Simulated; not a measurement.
Adsorption energy and surface dipole of H on the 1x1 (101) (indexed on the two-atom tetragonal cell) surface of TiAl (cut with top plane Al + Ti), one in a 2x1 cell, started at the site 'hollow Al-Ti-Ti over Al at depth 2.4 Å', worked from the runs' numbers; total energies count from the potentials' own zero.

The numbers are results of RPBE, at the PBE geometry (plane waves to 420 eV, PAW), not measurements.

Model: 17-atom slab, 7.1 Å thick at the start under the adsorbate (thin: gaps and levels are the slab's own), 5x6x1 mesh, Fermi-Dirac 0.1 eV, dipole correction, single point; on the structure that PBE left under its start's symmetry; no spin, no spin-orbit, no U, no dispersion correction. At the end it is bonded to Al + 2 Ti. In PBE this state lies 0.09 eV over the lowest of the starts that converged ('hollow Al-Ti-Ti over Al at depth 4.7 Å').

```tsv
quantity	value
slab with the adsorbate	-24373.395 eV
clean slab, same cell and mesh	-24356.667 eV
reference, ½ H2(g)	-16.036 eV
area of the cell	27.99 Å²
change of the step from the bottom to the top vacuum level	-0.043 eV
```

Task: What is the adsorption energy against this reference?

Result: E(slab + adsorbate) − E(slab) − E(reference) = -0.69 eV, so in this state the adsorbate is more stable than in the reference, at a coverage of 3.57 a nm².
